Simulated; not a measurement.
Structure of amorphous Zr20O43Sc2 (periodic cell):

```yaml
crystal:
  lattice:
    - [9.19173, 0.14104, -0.01912]
    - [0.14104, 9.64884, -0.31374]
    - [-0.01912, -0.31374, 9.43487]
  atoms:
    - { symbol: Zr, position: [0.14267, 0.44866, 0.32471] }
    - { symbol: Zr, position: [0.80378, 0.12001, 0.13925] }
    - { symbol: Zr, position: [0.17811, 0.12474, 0.36197] }
    - { symbol: Zr, position: [0.33200, 0.75921, 0.24791] }
    - { symbol: Zr, position: [0.06850, 0.43815, 0.66048] }
    - { symbol: Zr, position: [0.76833, 0.43250, 0.43240] }
    - { symbol: Zr, position: [0.83770, 0.22908, 0.80008] }
    - { symbol: Zr, position: [0.17275, 0.30027, 0.95518] }
    - { symbol: Zr, position: [0.58594, 0.95170, 0.34067] }
    - { symbol: Zr, position: [0.50184, 0.34409, 0.21282] }
    - { symbol: Zr, position: [0.82453, 0.45254, 0.10320] }
    - { symbol: Zr, position: [0.71513, 0.80225, 0.02697] }
    - { symbol: Zr, position: [0.43839, 0.58306, 0.53558] }
    - { symbol: Zr, position: [0.13800, 0.92224, 0.04724] }
    - { symbol: Zr, position: [0.44900, 0.25101, 0.61551] }
    - { symbol: Zr, position: [0.72170, 0.57233, 0.75362] }
    - { symbol: Zr, position: [0.28707, 0.89939, 0.63865] }
    - { symbol: Zr, position: [0.96796, 0.83697, 0.74049] }
    - { symbol: Zr, position: [0.37885, 0.57989, 0.89501] }
    - { symbol: Zr, position: [0.48406, 0.12268, 0.92500] }
    - { symbol: O, position: [0.34853, 0.69423, 0.70760] }
    - { symbol: O, position: [0.55153, 0.07780, 0.51855] }
    - { symbol: O, position: [0.95154, 0.62194, 0.70181] }
    - { symbol: O, position: [0.27309, 0.10277, 0.55715] }
    - { symbol: O, position: [0.28692, 0.27668, 0.28078] }
    - { symbol: O, position: [0.53836, 0.36495, 0.44895] }
    - { symbol: O, position: [0.62130, 0.18858, 0.75353] }
    - { symbol: O, position: [0.74355, 0.86597, 0.47410] }
    - { symbol: O, position: [0.66412, 0.60110, 0.54253] }
    - { symbol: O, position: [0.29528, 0.74590, 0.02466] }
    - { symbol: O, position: [0.35270, 0.25137, 0.80864] }
    - { symbol: O, position: [0.46058, 0.96705, 0.77399] }
    - { symbol: O, position: [0.64803, 0.49693, 0.24575] }
    - { symbol: O, position: [0.06020, 0.42193, 0.12469] }
    - { symbol: O, position: [0.73897, 0.78915, 0.78624] }
    - { symbol: O, position: [0.83908, 0.66320, 0.13793] }
    - { symbol: O, position: [0.78400, 0.92656, 0.22112] }
    - { symbol: O, position: [0.51050, 0.47052, 0.72179] }
    - { symbol: O, position: [0.54011, 0.80090, 0.17865] }
    - { symbol: O, position: [0.82496, 0.37442, 0.62957] }
    - { symbol: O, position: [0.36839, 0.41536, 0.04755] }
    - { symbol: O, position: [0.10910, 0.78492, 0.23203] }
    - { symbol: O, position: [0.86584, 0.02906, 0.71409] }
    - { symbol: O, position: [0.42147, 0.79548, 0.46569] }
    - { symbol: O, position: [0.26163, 0.44619, 0.55462] }
    - { symbol: O, position: [0.94326, 0.86578, 0.97178] }
    - { symbol: O, position: [0.82969, 0.44422, 0.89031] }
    - { symbol: O, position: [0.58133, 0.13520, 0.23640] }
    - { symbol: O, position: [0.67321, 0.01064, 0.98070] }
    - { symbol: O, position: [0.05504, 0.30497, 0.44873] }
    - { symbol: O, position: [0.08738, 0.85015, 0.55397] }
    - { symbol: O, position: [0.27199, 0.10833, 0.01186] }
    - { symbol: O, position: [0.64704, 0.28641, 0.04030] }
    - { symbol: O, position: [0.33291, 0.56196, 0.32550] }
    - { symbol: O, position: [0.32149, 0.97196, 0.27805] }
    - { symbol: O, position: [0.03217, 0.06046, 0.20823] }
    - { symbol: O, position: [0.93595, 0.20417, 0.99058] }
    - { symbol: O, position: [0.94540, 0.56036, 0.38590] }
    - { symbol: O, position: [0.83114, 0.29795, 0.26434] }
    - { symbol: O, position: [0.05792, 0.26233, 0.76211] }
    - { symbol: O, position: [0.59795, 0.63159, 0.93935] }
    - { symbol: O, position: [0.16268, 0.90688, 0.82134] }
    - { symbol: O, position: [0.18390, 0.48591, 0.84555] }
    - { symbol: Sc, position: [0.66307, 0.96295, 0.66356] }
    - { symbol: Sc, position: [0.91209, 0.77349, 0.32878] }
```

Methods: PBE, scalar-relativistic without spin-orbit coupling; r2SCAN, scalar-relativistic without spin-orbit coupling; HSE06, scalar-relativistic without spin-orbit coupling. Neutral PBE cell, which sets geometry, pressure and energy: sampling: a 2×2×2 Γ-centred mesh; Fermi-Dirac width 0.02 eV; no spin polarisation. Exact exchange is cut at the faces of this 9 Å cell, which leaves hybrid gaps a finite-size error.

The cell was made by melting and quenching with the CHGNet potential and then relaxed with DFT. O atoms were pushed apart during the dynamics, to hinder bonds among them. The hot cell started wider than the set density and was brought back towards it in steps. It is the lowest in DFT energy of 2 quenches. It is a model cell: composition and starting density were chosen by hand, and all elements were melted together. No dispersion term was used. The simulated quench is rapid and tends to freeze in more defects than a deposited or slowly cooled glass has. A cell of this size samples the disorder only roughly. The volume was held where the preparation left it and the shape relaxed. Cycles of charging lowered its energy after that relaxation.

Q: Give the pressure and the spacing of the highest filled and lowest empty levels.

A: 
- Pressure on a 2×2×2 Γ-centred mesh: -0.86 GPa
- Largest force and stress component on that mesh (the relaxation ran on the zone centre alone): 0.10 eV/Å and 3.1 GPa
- Level gap on a 2×2×2 Γ-centred mesh (PBE): 3.50 eV
- Level gap at the zone centre (PBE): 3.63 eV
- Level gap at the zone centre (r2SCAN): 4.09 eV
- Level gap at the zone centre (HSE06): 5.17 eV
- Distance between the nearest levels spread over more than a fifth of the atoms or a third of the atoms of their main element (six at least) (PBE, zone centre): 3.77 eV

Q: At PBE and the zone centre, how localised are the states just below and above the Fermi level (participation number: the atoms over which a state spreads)?

A: The highest filled state is spread over 11.9 atoms' worth, largest on O28, with weights by element (charge in smoothed Voronoi cells) O 0.95, Zr 0.04, Sc 0.01. The lowest empty state is spread over 21.8 atoms' worth, largest on Zr10, with weights by element (charge in smoothed Voronoi cells) Zr 0.64, O 0.35, Sc 0.01.

At PBE the highest filled state is at most weakly localised, like a band-tail state: it spreads over fewer atoms than the lowest empty one, but isn't bound to a single site.

Cut-offs for bonds: Zr-Zr 3.41 Å, Zr-O 2.60 Å, Zr-Sc 3.41 Å, O-O 1.58 Å, O-Sc 2.60 Å, Sc-Sc 3.41 Å. Two cations that share two anions don't count as bonded, nor two that share one unless they lie closer than Zr-Zr 3.32 Å, Zr-Sc 3.32 Å, Sc-Sc 3.32 Å.

Added carriers, by PBE, scalar-relativistic without spin-orbit coupling on the zone centre alone. Charged cells keep the cell fixed and stand in a uniform background, with no image correction, at a width of 0.01 eV; where the count is odd the moment is locked at 1 μB, unless the neutral cell bore moments. Each starts from the undistorted neutral geometry alone. PBE's self-interaction favours spread-out carriers, so it can miss traps that a hybrid finds.

Q: What happens at PBE when the cell takes an extra electron and the atoms relax?

A: Relaxation lowers the charged cell by 0.34 eV. The largest moves are O41 0.16 Å, Zr20 0.14 Å, O52 0.14 Å, O48 0.11 Å. The level that holds the added charge spreads over 6.6 atoms' worth, most on Zr20 (weight 0.28): a partly localised carrier. No bond crosses its cut-off with a change of over 0.15 Å (metal-metal contacts aside). Made neutral again at that geometry, the cell lies +0.57 eV from the neutral start.

Q: What happens at PBE when the cell takes a hole and the atoms relax?

A: Relaxation lowers the charged cell by 0.22 eV. The largest moves are O45 0.41 Å, O28 0.27 Å, O22 0.23 Å, Zr9 0.21 Å. The level that was emptied spreads over 2.6 atoms' worth, most on O28 (weight 0.60): a localised (trapped) carrier, which neighbours of that atom can share. Bonds formed: Zr10-O54. Made neutral again at that geometry, the cell lies +0.91 eV from the neutral start.
